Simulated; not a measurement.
Starting structure for H on the (0001) surface of wurtzite GaN (2x2 Ga adatom at T4; a constructed slab, bottom: 3 H on 4 bottom sites), one in a cell of 36 Å², started at the site 'over Ga at depth 1.7 Å #2'.

Host crystal: wurtzite GaN, with a band gap (PBE, scalar-relativistic without spin-orbit coupling).

```
CELL_PARAMETERS angstrom
      6.43695     0.00000     0.00000
     -3.21848     5.57456     0.00000
      0.00000     0.00000    33.00000
ATOMIC_POSITIONS crystal
  N  0.33364 0.16636 0.32306
  N  0.83272 0.16636 0.32304
  N  0.33364 0.66728 0.32304
  N  0.83332 0.66668 0.32083
  Ga 0.16664 0.33336 0.34201
  Ga 0.67413 0.34820 0.34087
  Ga 0.15180 0.82587 0.34087
  Ga 0.67408 0.82592 0.34090
  N  0.16667 0.33333 0.40089
  N  0.66667 0.33333 0.40089
  N  0.16667 0.83333 0.40089
  N  0.66667 0.83333 0.40089
  Ga 0.33333 0.16667 0.42048
  Ga 0.83333 0.16667 0.42048
  Ga 0.33333 0.66667 0.42048
  Ga 0.83333 0.66667 0.42048
  N  0.33311 0.16689 0.48007
  N  0.83333 0.16602 0.48012
  N  0.33398 0.66667 0.48012
  N  0.83289 0.66711 0.48017
  Ga 0.16644 0.33356 0.49994
  Ga 0.66714 0.33362 0.49977
  Ga 0.16638 0.83286 0.49977
  Ga 0.66670 0.83330 0.50049
  N  0.16617 0.33383 0.55929
  N  0.66762 0.33374 0.55919
  N  0.16626 0.83238 0.55919
  N  0.66663 0.83337 0.56087
  Ga 0.33339 0.16661 0.57916
  Ga 0.83589 0.17194 0.57973
  Ga 0.32806 0.66411 0.57973
  Ga 0.83600 0.66400 0.57967
  N  0.33337 0.16663 0.63645
  N  0.83583 0.17164 0.64029
  N  0.32836 0.66417 0.64029
  N  0.83588 0.66412 0.64025
  Ga 0.16931 0.33069 0.66341
  Ga 0.66143 0.33071 0.66340
  Ga 0.16929 0.83857 0.66340
  Ga 0.66671 0.83329 0.64961
  H  0.33201 0.16799 0.29198
  H  0.83597 0.16796 0.29195
  H  0.33204 0.66403 0.29195
  Ga 0.33334 0.16666 0.71460
  H  0.66143 0.33071 0.73823
```

Method: PBE (plane waves to 420 eV, PAW).

Model: 45-atom slab, 13.9 Å thick at the start with caps and adatoms under the adsorbate (thin: gaps and levels are the slab's own), 4x4x1 mesh, Fermi-Dirac 0.01 eV, dipole correction, 23 atoms held, the rest relaxed; no symmetry held; spin-polarised, no spin-orbit, no U, no dispersion correction. Held atoms (counted from 1): 1, 2, 3, 4, 5, 6, 7, 8, 9, 10, 11, 12, 13, 14, 15, 16, 17, 18, 19, 20, 41, 42, 43.

Question: Which atoms move most when this structure relaxes, how far, and what energy is gained?

Answer: the energy falls by 1.53 eV; the adsorbate ended below the top plane of the host. The run ends with a moment of 0.9 μB a cell, a value that depends on the mesh. At the end it is bonded to Ga. In PBE it is, or lies within 0.03 eV of, the lowest of the starts that converged. Moves over a fifth of the largest (Å, atoms counted from 1):

```json
[
 {"atom": "H45", "Δx": "-0.26", "Δy": "-0.15", "Δz": "-0.96"},
 {"atom": "Ga44", "Δx": "-0.35", "Δy": "-0.20", "Δz": "0.38"}
]
```

Path of the relaxation:

```
step  E − E_final (eV)
----  ----------------
1                1.534
2                1.014
3                0.733
4                0.541
6                0.124
7                0.020
9                0.001
10               0.000
```
